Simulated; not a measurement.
Li2O under a change: S on a O site, symmetric start

Base system: an 18-atom supercell of Li2O in the anti-fluorite structure (space group Fm-3m, No. 225; a = 4.580 Å) at its relaxed geometry.

Perturbation: one O atom is replaced by S, atoms relaxed at fixed cell.

Method: PBEsol (PAW, spin-orbit coupling left out). Settings: 5×5×5 k-points, 0.01 eV Fermi–Dirac smearing.

```csv
quantity,base,changed,shift
gap of the supercell,4.88 eV,4.02 eV,-0.86 eV
total moment of the cell,–,0.0 μB,–
energy gained by relaxation,–,1.78 eV,–
largest displacement of a host atom from its site in the perfect cell,–,0.19 Å,–
```

The cell is small, so the values are those of an ordered compound at a high defect concentration; dilute-limit values will differ. The defect started on the symmetric site and kept its symmetry, so it may sit on a saddle. Seeded moments were not kept for S on a O site. The defect cell is spin-polarised and ends with 0.0 μB.
